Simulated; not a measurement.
The reference is GaN in the wurtzite structure (space group P6_3mc, No. 186; a = 3.2186 Å, c = 5.2435 Å).

(Cell as relaxed with PBE.)

Levels (PAW, earlier PAW set): PBE (420 eV, scalar-relativistic without spin-orbit coupling); PBEsol (420 eV, no spin-orbit coupling).

Each level relaxes its own structure.

| base | PBE | PBEsol |
|---|---|---|
| volume per atom | 11.76 Å³ | 11.37 Å³ |
| lattice parameter a | 6.082 bohr | 6.014 bohr |
| band gap | 1.71 eV | 1.88 eV |

Modification: electrons 7.0×10^21 cm⁻³, on a uniform background at fixed cell.

| quantity | PBE | PBEsol |
|---|---|---|
| gap between the host's bands | 1.58 eV | (withheld) |
| Fermi level relative to the doped band's edge (positive inside the band; to 0.05 eV) | +2.45 eV | (withheld) |
| shift of the gap caused by the change | -0.13 eV | (withheld) |

Question: Given the PBE results, estimate those of PBEsol.

Answer: 
- gap between the host's bands, PBEsol: 1.77 eV
- Fermi level relative to the doped band's edge (positive inside the band; to 0.05 eV), PBEsol: +2.35 eV
- shift of the gap caused by the change, PBEsol: -0.10 eV

PBE's gap between the host's bands lies 0.19 eV below PBEsol's; PBE's Fermi level from band edge lies 0.10 eV above PBEsol's; PBE's shift of the gap caused by the change lies 0.022 eV below PBEsol's. Neither level is exact; PBEsol is the comparison here, not a measurement.

Charged cell with a jellium background: band edges are those of the host's band count, energies are not comparable with the neutral cell, and many-body gap narrowing is missing. No phonon test of stability was made.
